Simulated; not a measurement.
**Worked sum: reaction energy**

This concerns the reaction energy. Reaction: MoHS2 (P6₃mc) + 7 MoS2 (P6₃/mmc) → Mo8HS16 (P3m1). A negative value means that the right-hand side lies lower.

Mo8HS16 (P3m1), 25 atoms in the cell; this is a structure built by hand that this text hasn't matched to a measured one; metallic (partly filled levels) with PBE; spin state with PBE: run without spin. Conventional cell: a = b = 6.302 Å, c = 12.172 Å, α = β = 90.00°, γ = 120.00°.

MoHS2 (P6₃mc), 8 atoms in the cell; this is a structure built by hand that this text hasn't matched to a measured one; metallic (partly filled levels) with PBE; spin state with PBE: run without spin. Conventional cell: a = b = 3.1913 Å, c = 12.6563 Å, α = β = 90.00°, γ = 120.00°.

MoS2 (P6₃/mmc), 6 atoms in the cell; spin state with PBE: run without spin. Conventional cell: a = 3.149 Å, b = 3.149 Å, c = 12.090 Å, α = 90.00°, β = 90.00°, γ = 120.00°.

Setting: static, neutral cells (PAW) whose structures rest at the PBE+D3(BJ) level. The program runs with its default PAW set. Other levels take these structures. The lattices are those relaxed with PBE+D3(BJ), so at other levels the solids can be strained, which adds to the spread. Larger cells are relaxed from a start prepared with the learned potential CHGNet, on a coarser mesh till forces fall under 0.03 eV/Å, which some starts already meet. No Hubbard U is applied.

Total energies of the cells in eV, at zero smearing width. They compare only within one column; the weights balance every element.

```csv
cell,atoms,weight,r2SCAN+D4,LDA
Mo8HS16 (P3m1),25,+2,-54274.96966,-52693.14634
MoHS2 (P6₃mc),8,−1,-13593.79804,-13198.13578
MoS2 (P6₃/mmc),6,−7,-13565.18584,-13169.74814
```

r2SCAN+D4: 2 × (-54274.96966) − (-13593.79804) − 7 × (-13565.18584) = 0.160 eV; dividing by 2 gives 0.08 eV.

LDA: 2 × (-52693.14634) − (-13198.13578) − 7 × (-13169.74814) = 0.080 eV; dividing by 2 gives 0.04 eV.

What follows from the r2SCAN+D4 value: Per mole of the reaction as written, 0.080 eV × 96.485 = 7.7 kJ.
